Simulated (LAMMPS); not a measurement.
MD of ZnSe (zinc blende) with 50 % of Zn sites Cd at zero pressure over temperature, 4096 atoms; each row names its start.

All values are model results, not measurements: classical MD, pair style sw, file CdTeZnSeHgS0.sw (LAMMPS).

```json
[
 {"T (K), start": "300, crystal", "state": "crystal; no diffusion seen in 30 ps", "volume": "25.2346 ± 0.0002 Å³/atom", "enthalpy": "-2.5170 ± 0.0001 eV/atom", "first peak of g(r), Cd-Se": "2.60 Å, height 14.8", "coordination number of Cd by Se": "4.00 (counted to 3.58 Å)", "D(Cd)": "-", "D(Se)": "-", "D(Zn)": "-"},
 {"T (K), start": "1160, crystal", "state": "crystal; no diffusion seen in 30 ps", "volume": "25.7113 ± 0.0003 Å³/atom", "enthalpy": "-2.2870 ± 0.0002 eV/atom", "first peak of g(r), Cd-Se": "2.61 Å, height 7.8", "coordination number of Cd by Se": "4.00 (counted to 3.38 Å)", "D(Cd)": "-", "D(Se)": "-", "D(Zn)": "-"},
 {"T (K), start": "1570, melt", "state": "liquid", "volume": "28.47 ± 0.05 Å³/atom", "enthalpy": "-1.768 ± 0.006 eV/atom", "first peak of g(r), Cd-Se": "2.68 Å, height 4.8", "coordination number of Cd by Se": "3.76 (counted to 3.50 Å)", "D(Cd)": "no value given (not zero)", "D(Se)": "no value given (not zero)", "D(Zn)": "no value given (not zero)"},
 {"T (K), start": "1900, melt", "state": "liquid", "volume": "30.13 ± 0.03 Å³/atom", "enthalpy": "-1.519 ± 0.002 eV/atom", "first peak of g(r), Cd-Se": "2.72 Å, height 3.7", "coordination number of Cd by Se": "3.73 (counted to 3.62 Å)", "D(Cd)": "(5.4 ± 0.2) × 10^-5 cm²/s", "D(Se)": "(4.9 ± 0.1) × 10^-5 cm²/s", "D(Zn)": "(5.3 ± 0.1) × 10^-5 cm²/s"},
 {"T (K), start": "2310, melt", "state": "liquid", "volume": "33.14 ± 0.06 Å³/atom", "enthalpy": "-1.304 ± 0.002 eV/atom", "first peak of g(r), Cd-Se": "2.73 Å, height 3.2", "coordination number of Cd by Se": "3.51 (counted to 3.66 Å)", "D(Cd)": "(1.42 ± 0.03) × 10^-4 cm²/s", "D(Se)": "(1.30 ± 0.03) × 10^-4 cm²/s", "D(Zn)": "(1.36 ± 0.03) × 10^-4 cm²/s"}
]
```

Caution (rows 300, crystal; 1160, crystal): the random arrangement on this lattice is imposed, and need not be a phase that exists in equilibrium.

Caution (rows 1160, crystal; 1570, melt; 1900, melt; 2310, melt): a run this short can hold a crystal over, or a liquid under, the potential's own melting point, which these runs don't give.

Caution (rows 1570, melt; 2310, melt): enthalpy drifts during the constant-pressure average: a transition or slow ageing; fluctuation values are void.

Caution (rows 1570, melt; 1900, melt; 2310, melt): a real solid solution like this one generally melts over a range of temperatures, not congruently, and loses its more volatile elements when open.

States go by the mean squared displacement: a species diffuses where it passes 1.5 Å², still rises and gives D over 1e-6 cm²/s; a crystal has left its structure where atoms lie 0.35 Å off their sites on average or a cubic box changes its shape by 3 %, or the axial ratios of another lie 8 % off the starting cell's, which the potential's own relaxation can also do.

Errors of D are the spread over four groups of atoms in one short run; a floor of about 5 %, a picked value, is safer.

Errors shown are sampling errors alone.
